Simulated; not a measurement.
Starting geometry of a relaxation of a model of amorphous Hf₁₈O₃₆C, as a machine-learned potential (CHGNet) left it. It is a model cell: composition and starting density were chosen by hand, and all elements were melted together.

```
CELL_PARAMETERS angstrom
      8.91286     0.00000     0.00000
      0.00000     8.91286     0.00000
      0.00000     0.00000     8.91286
ATOMIC_POSITIONS crystal
  Hf 0.34094 0.83380 0.28630
  Hf 0.64205 0.32858 0.77726
  Hf 0.12212 0.48563 0.86993
  Hf 0.01581 0.34566 0.51656
  Hf 0.62804 0.92617 0.53304
  Hf 0.45326 0.24714 0.42971
  Hf 0.69071 0.53717 0.45511
  Hf 0.99083 0.74220 0.63647
  Hf 0.98727 0.03443 0.28718
  Hf 0.63089 0.05050 0.16458
  Hf 0.17718 0.04566 0.60298
  Hf 0.48610 0.43926 0.12872
  Hf 0.47560 0.75962 0.94051
  Hf 0.32146 0.15544 0.99562
  Hf 0.36301 0.64709 0.62369
  Hf 0.86125 0.35055 0.17337
  Hf 0.81109 0.65736 0.01717
  Hf 0.96629 0.12034 0.89609
  O  0.60368 0.55131 0.92179
  O  0.51042 0.81016 0.71720
  O  0.77700 0.73560 0.54904
  O  0.20598 0.81475 0.57446
  O  0.99944 0.94383 0.75283
  O  0.11431 0.08488 0.05837
  O  0.67649 0.84468 0.02402
  O  0.48618 0.46378 0.36257
  O  0.06698 0.28416 0.76714
  O  0.38149 0.24390 0.21116
  O  0.40489 0.65611 0.13598
  O  0.28533 0.65720 0.83919
  O  0.93442 0.64336 0.82306
  O  0.14098 0.71434 0.26848
  O  0.51309 0.47287 0.63690
  O  0.84595 0.10533 0.10500
  O  0.70529 0.53862 0.18858
  O  0.99283 0.49758 0.05655
  O  0.82030 0.30524 0.91678
  O  0.20489 0.00066 0.36304
  O  0.79339 0.39599 0.61474
  O  0.02969 0.26454 0.28991
  O  0.28862 0.06710 0.79508
  O  0.12638 0.53959 0.62160
  O  0.76587 0.96452 0.34398
  O  0.97035 0.79745 0.10476
  O  0.59110 0.14833 0.61555
  O  0.49061 0.74495 0.44195
  O  0.29955 0.38648 0.97247
  O  0.97453 0.11549 0.51823
  O  0.49292 0.01646 0.36484
  O  0.25036 0.25688 0.52315
  O  0.89726 0.48766 0.37652
  O  0.41332 0.94652 0.08734
  O  0.66523 0.25757 0.27242
  O  0.55088 0.21226 0.97322
  C  0.02688 0.80312 0.24116
```

These are PBE, scalar-relativistic without spin-orbit coupling (plane waves to 420 eV, PAW) values and carry that method's errors. Sampling: the zone centre alone; Fermi-Dirac width 0.02 eV; no spin polarisation. The cell is held.

Bonds are counted up to Hf-Hf 3.34 Å, Hf-O 2.64 Å, Hf-C 2.51 Å, O-O 1.58 Å, O-C 1.70 Å, C-C 1.78 Å. Two cations that share two anions don't count as bonded, nor two that share one unless they lie closer than Hf-Hf 3.25 Å, Hf-C 2.44 Å, C-C 1.63 Å.

### Question
What does the relaxation do?

### Answer
The energy falls by 59 meV/atom in 44 steps, and the largest force component goes from 1.54 to 0.018 eV/Å. Self-consistency was reached. Stress components of up to 3.1 GPa stay. Mean coordination at one set of cut-offs (metal atoms count anions alone where O, N, F or Cl are present): Hf 6.22 to 6.22, O 3.17 to 3.17, C 3.00 to 4.00.

### Question
Which 12 atoms move most, and how (Å, apart from the cell's own change and a common shift)?

### Answer

```tsv
atom	dx	dy	dz
O37	-0.61	-1.92	-1.25
O32	-0.18	-0.40	0.88
O54	0.28	0.70	-0.09
O44	-0.09	-0.20	0.67
Hf2	-0.16	-0.51	-0.35
O45	-0.43	-0.13	-0.43
C55	0.28	-0.10	0.54
O52	0.17	0.37	-0.40
O41	0.31	0.36	-0.13
O36	-0.40	-0.19	-0.19
O19	0.03	0.41	0.25
O38	0.28	0.38	0.03
```
